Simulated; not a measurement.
**ZrS2: energy against strain**

ZrS2 (1T layered, P-3m1, 20.475 Å³/atom at rest, c along z) under an equal strain ε in the (0001) plane with the normal axis free, as in a coherent film. PBEsol-D3(BJ) in a plane-wave DFT program (PAW, default set), 420 eV, 11×11×6 Γ-centred mesh, Fermi-Dirac smearing 0.05 eV; ions are relaxed within the symmetry of each cell.

Here s stands for strain and y for E less E0.

| strain (%) | E less E0 (meV/atom) |
|---|---|
| -3.00 | ? |
| -1.50 | 5.04 |
| -1.00 | 2.23 |
| -0.50 | 0.56 |
| 0.00 | 0.00 |
| 0.50 | 0.52 |
| 1.00 | 2.10 |
| 1.50 | 4.69 |

Taking a parabola for y over the 7 complete rows: Least squares gives y = 0.000 - 0.0964·s + 2.1624·s². Residuals (row less fit): 0.030, -0.029, -0.029, 0.000, 0.028, 0.034, -0.031; standard error 0.037 (degrees of freedom: 4). Twice the quadratic coefficient over the volume, 2 × 2.1624 meV × 10⁴ × 0.1602 / 20.475 Å³, is twice the biaxial elastic modulus of this plane = 338 ± 3 GPa.

Q: What does the fit predict for y at s = -3.00, and how far is the calculated value from it?

A: y = 0.000 - 0.0964 × (-3.0) + 2.1624 × (-3.0)² = 19.751 meV/atom. The calculation gives 20.70 meV/atom, 0.949 meV/atom above the prediction (4.6 % of the range of y in the table). The row lies outside the fitted rows, so this is an extrapolation. From the scatter of the fitted rows alone, a prediction at this place has a standard error of 0.141 meV/atom, so the miss is 6.7 times that.

One order more, fitted to all 13 runs of the series, follows each within 0.01, so the miss is the next term of a smooth law. This level leaves no gap over 0.05 eV at strain -3.00, where the mesh may be coarse. Rows are the converged runs of the series near zero and its far end; series whose fitted rows scatter by over a few per cent of the range, as at a crossing or softening among them, aren't shown in this form. Most that stay on the fit to the last digits aren't either.
